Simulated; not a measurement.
Starting geometry of a relaxation of a model of amorphous Hf18O37Ba, as a machine-learned potential (CHGNet) left it. It is a model cell: composition and starting density were chosen by hand, and all elements were melted together.

```xyz
56
Lattice="9.0420 0.0000 0.0000 0.0000 9.0420 0.0000 0.0000 0.0000 9.0420" Properties=species:S:1:pos:R:3 pbc="T T T"
Hf     5.7077     4.3851     3.7423
Hf     7.6649     1.6860     6.6476
Hf     3.2280     4.6890     8.4245
Hf     0.5648     0.7062     4.3413
Hf     1.0506     7.1917     6.8282
Hf     4.4496     2.1996     5.7954
Hf     0.1056     1.7761     1.3533
Hf     4.7037     7.0404     1.8829
Hf     1.5991     7.8081     1.5310
Hf     7.5609     7.1772     4.6013
Hf     0.3448     5.1449     0.4353
Hf     6.5077     0.9645     3.0807
Hf     5.5522     0.7598     8.8717
Hf     3.4890     2.2931     2.0969
Hf     6.2901     3.9974     0.3858
Hf     4.0404     7.6248     4.8433
Hf     6.4473     6.8529     7.6515
Hf     1.9248     1.5978     7.6853
O      0.5279     7.6096     4.6796
O      3.1354     6.3042     0.7171
O      4.6688     0.5999     4.6342
O      4.2649     3.2103     0.4303
O      0.2187     8.9294     2.3948
O      3.8176     3.2320     4.0806
O      0.7280     7.4809     8.7912
O      5.7321     2.8290     2.4568
O      5.7836     7.1451     5.7460
O      1.3621     5.2363     7.6773
O      5.4701     7.7655     0.1512
O      7.4784     5.2449     4.1088
O      1.8095     3.6155     0.7368
O      5.1509     5.2167     7.9495
O      6.3025     2.5229     7.9583
O      4.6078     0.6685     1.7242
O      0.3498     2.2864     5.7154
O      8.1862     3.6100     1.1079
O      1.7301     1.9085     3.0640
O      5.6945     5.2851     1.8276
O      3.1074     7.9001     2.9520
O      2.9081     6.7797     6.1657
O      6.8924     9.0170     7.5095
O      4.0270     0.9414     7.4713
O      6.2608     2.9044     5.3771
O      2.0267     0.8945     0.6014
O      1.5305     0.1437     6.4147
O      8.2598     2.0139     3.2558
O      7.6037     0.3367     4.9367
O      0.7293     6.0855     2.1203
O      8.1538     6.6564     6.5195
O      7.5211     5.5706     8.8059
O      7.1811     0.9733     1.1444
O      6.2832     7.9108     3.0702
O      4.4190     5.9343     3.8191
O      2.9517     3.2183     6.8744
O      9.0155     1.8225     8.2434
Ba     1.1318     4.4059     4.3254
```

Level of theory: PBE, scalar-relativistic without spin-orbit coupling (plane waves to 420 eV, PAW). Sampling: the zone centre alone; Fermi-Dirac width 0.02 eV; no spin polarisation. The cell may change its shape at fixed volume.

Bonds are counted up to Hf-Hf 3.34 Å, Hf-O 2.84 Å, Hf-Ba 4.04 Å, O-O 1.58 Å, O-Ba 3.37 Å, Ba-Ba 4.73 Å. Two cations that share two anions don't count as bonded, nor two that share one unless they lie closer than Hf-Hf 3.25 Å, Hf-Ba 3.93 Å, Ba-Ba 4.60 Å.

Question: What does the relaxation do?

Answer: The energy falls by 27 meV/atom in 16 steps, and the largest force component goes from 0.45 to 0.022 eV/Å. The run converged. Stress components of up to 1.7 GPa stay. Mean coordination at one set of cut-offs (metal atoms count anions alone where O, N, F or Cl are present): Hf 6.33 to 6.39, O 3.30 to 3.32, Ba 8.00 to 8.00.

Question: Which 12 atoms move most, and how (Å, apart from the cell's own change and a common shift)?

Answer: 
```
atom     dx     dy     dz
----  -----  -----  -----
O31   -0.24  -0.07   0.71
O37    0.26  -0.36   0.25
Hf3    0.10   0.20  -0.45
O22   -0.25   0.22  -0.14
O43    0.10  -0.22  -0.25
O20    0.00  -0.30  -0.16
Hf9   -0.21   0.11   0.16
O36   -0.03  -0.05  -0.27
O33   -0.18   0.00  -0.20
O21   -0.13  -0.08   0.22
O52   -0.22   0.12   0.08
O49    0.03   0.24   0.11
```
